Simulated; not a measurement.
Results of G0W0@PBEsol (hard PAW, contour deformation) for GeS2 (I-42d, No. 122, 6 atoms in the cell; start COD 1528803).

The same calculation (at the measured cell, 22.881 Å³/atom) with different numerical settings; throughout: k mesh 2×2×2:

| run | response cutoff (eV) | empty bands | quasiparticle gap on the mesh (eV) | quasiparticle gap at Γ (eV) | rough time |
|---|---|---|---|---|---|
| 1 | 70 | 335 | 3.668 | 3.809 | 60 core-s |
| 2 | 105 | 616 | 3.696 | 3.917 | 3 core-min |
| 3 | 140 | 949 | 3.713 | 3.963 | 6 core-min |
| 4 | 175 | 1326 | 3.723 | 3.963 | 10 core-min |

In the column quasiparticle gap at Γ (eV) the first row differs from the last by -0.154 and the next to last by 0.000.

The last row is no converged limit: other settings stay fixed.

Spin–orbit coupling is not included.

Note: filled d or f shells below the valence bands can shift G0W0 gaps through exchange with them, which wasn't tested here.

The program is an electronic-structure code.
